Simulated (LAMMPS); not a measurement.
An MD run on a melt made from CdTe (zinc blende), 216 atoms, at 740 K and 0 GPa, brought to that temperature within a few picoseconds.

All values are model results, not measurements: classical MD, pair style bop, file CdZnTe_v2.bop.table, run in LAMMPS.

| Property | Value |
|---|---|
| state found | slow or partial motion within 30 ps, no clear phase |
| density | 6.042 ± 0.009 g/cm³ |
| volume per atom | 32.98 ± 0.05 Å³ |
| enthalpy per atom | -1.696 ± 0.006 eV |
| first peak of g(r), Cd-Te | 2.90 Å, height 6.1 |
| coordination number of Cd by Te | 3.56 (counted to 3.46 Å) |
| coordination number of Te by Cd | 3.56 (counted to 3.46 Å) |
| first peak of g(r), Te-Te | 3.03 Å, height 1.5 |
| coordination number of Te by Te | 1.13 (counted to 3.54 Å) |
| first peak of g(r), Cd-Cd | 2.96 Å, height 1.3 |
| coordination number of Cd by Cd | 1.07 (counted to 3.46 Å) |
| most common Cd-Cd-Te angle | in the 3° bin centred on 85.5° (mean of all 100°) |
| most common Te-Cd-Te angle | in the 3° bin centred on 97.5° (mean of all 109°) |
| most common Cd-Te-Cd angle | in the 3° bin centred on 109.5° (mean of all 110°) |
| mean frequency of the velocity spectrum | 3.1 THz |
| cost | roughly 17 core-minutes |

Potential: file CdZnTe_v2.bop.table of the LAMMPS distribution; its header cites Ward, Zhou, Wong, and Doty, J. Mol. Model., 19, 5469 (2013).

Caution: enthalpy drifts during the constant-pressure average: a transition or slow ageing; fluctuation values are void.

States go by the mean squared displacement: a species diffuses where it passes 1.5 Å², still rises and gives D over 1e-6 cm²/s; a crystal has left its structure where atoms lie 0.35 Å off their sites on average or a cubic box changes its shape by 3 %.

The ± values are statistical; the model's systematic error is not in them.

```
angle (°)  probability per degree, Cd-Cd-Te  probability per degree, Te-Cd-Te  probability per degree, Cd-Te-Cd
---------  --------------------------------  --------------------------------  --------------------------------
43.50                                0.0000                            0.0000                            0.0000
46.50                                0.0001                            0.0000                            0.0000
49.50                                0.0021                            0.0001                            0.0004
52.50                                0.0067                            0.0003                            0.0012
55.50                                0.0106                            0.0006                            0.0027
58.50                                0.0105                            0.0008                            0.0027
61.50                                0.0085                            0.0007                            0.0032
64.50                                0.0058                            0.0007                            0.0031
67.50                                0.0062                            0.0005                            0.0037
70.50                                0.0062                            0.0007                            0.0044
73.50                                0.0109                            0.0012                            0.0045
76.50                                0.0114                            0.0019                            0.0059
79.50                                0.0164                            0.0050                            0.0076
82.50                                0.0163                            0.0061                            0.0086
85.50                                0.0187                            0.0093                            0.0092
88.50                                0.0171                            0.0127                            0.0119
91.50                                0.0168                            0.0171                            0.0129
94.50                                0.0132                            0.0204                            0.0141
97.50                                0.0137                            0.0239                            0.0154
100.5                                0.0101                            0.0232                            0.0167
103.5                                0.0094                            0.0233                            0.0168
106.5                                0.0094                            0.0238                            0.0167
109.5                                0.0088                            0.0236                            0.0196
112.5                                0.0071                            0.0214                            0.0164
115.5                                0.0071                            0.0197                            0.0163
118.5                                0.0075                            0.0162                            0.0150
121.5                                0.0068                            0.0149                            0.0129
124.5                                0.0059                            0.0108                            0.0110
127.5                                0.0055                            0.0099                            0.0103
130.5                                0.0059                            0.0083                            0.0095
133.5                                0.0041                            0.0073                            0.0080
136.5                                0.0050                            0.0047                            0.0077
139.5                                0.0044                            0.0046                            0.0059
142.5                                0.0054                            0.0041                            0.0054
145.5                                0.0046                            0.0034                            0.0045
148.5                                0.0048                            0.0026                            0.0041
151.5                                0.0051                            0.0018                            0.0038
154.5                                0.0044                            0.0019                            0.0032
157.5                                0.0044                            0.0011                            0.0034
160.5                                0.0038                            0.0015                            0.0037
163.5                                0.0038                            0.0010                            0.0031
166.5                                0.0028                            0.0006                            0.0027
169.5                                0.0025                            0.0008                            0.0024
172.5                                0.0017                            0.0006                            0.0014
175.5                                0.0012                            0.0002                            0.0011
178.5                                0.0003                            0.0001                            0.0002
```
